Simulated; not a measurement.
Si, pressure series

Consider Si in the diamond structure (space group Fd-3m, No. 227; a = 5.4338 Å).

Cell and atoms are relaxed at each pressure.

Computed with PBEsol, PAW, 420 eV (spin-orbit coupling left out).

Notes on the quantities. hole mass: degenerate bands, along [100].

```
case                                hole mass  shortest interatomic distance  band gap     density
-----------------  --------------------------  -----------------------------  --------  ----------
base               0.17, 0.26, 0.26 mₑ (at Γ)                        2.353 Å   0.47 eV  2.33 g/cm³
pressure −2 GPa    0.16, 0.26, 0.26 mₑ (at Γ)                        2.370 Å   0.51 eV  2.27 g/cm³
pressure −1 GPa    0.16, 0.27, 0.27 mₑ (at Γ)                        2.361 Å   0.49 eV  2.30 g/cm³
pressure 0.9 GPa   0.17, 0.26, 0.26 mₑ (at Γ)                        2.345 Å   0.45 eV  2.35 g/cm³
pressure 2.1 GPa   0.17, 0.26, 0.26 mₑ (at Γ)                        2.336 Å   0.43 eV           ?
pressure 4.5 GPa   0.18, 0.25, 0.25 mₑ (at Γ)                        2.319 Å   0.38 eV  2.43 g/cm³
pressure 9 GPa     0.20, 0.24, 0.24 mₑ (at Γ)                              ?   0.31 eV  2.52 g/cm³
pressure 15 GPa    0.21, 0.23, 0.23 mₑ (at Γ)                        2.258 Å   0.22 eV  2.63 g/cm³
pressure 22.5 GPa              0.23 mₑ (at Γ)                        2.224 Å   0.11 eV  2.75 g/cm³
pressure 30 GPa                             –                        2.195 Å      zero  2.87 g/cm³
```

Problem. Some entries are withheld; estimate them.

Solution. 
- pressure 2.1 GPa, density: 2.38 g/cm³
- pressure 9 GPa, shortest interatomic distance: 2.290 Å

Load acts through the strain it causes; cell and atoms are relaxed under it. Effective masses come from finite differences of ±0.01 Å⁻¹. Whether these cells are dynamically stable was not tested. Measured, Si leaves this structure (for the β-tin structure) near 12 GPa (room temperature; as listed in arXiv:1906.07825). Gaps under 0.05 eV, about the width of the smearing, are given as zero. A zero or small gap of Si under pressure 15 GPa, Si under pressure 22.5 GPa and Si under pressure 30 GPa can be the functional's error rather than a property of the material.
